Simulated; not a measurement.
Terminations of the (111) face of rock-salt TiN against the chemical potential of N. Δμ(N) runs from -3.43 eV (Ti-rich) to 0 (N-rich), a span set by the bulk's formation energy; reservoirs: ½ N2(g), hcp Ti. Values are surface energies in J/m², without vibrational terms. Labels give the top and bottom planes; other terminations than these are not in the comparison.

The numbers are results of PBE (plane waves to 420 eV, PAW), not measurements.

| Δμ(N) (eV) | N / N (excess 1 N) | Ti / Ti (excess 1 Ti) |
|---|---|---|
| -3.43 | 5.02 | 1.75 |
| -2.74 | 4.32 | 2.45 |
| -2.06 | 3.62 | 3.15 |
| -1.37 | 2.91 | 3.86 |
| -0.69 | 2.21 | 4.56 |
| 0.00 | 1.51 | 5.26 |
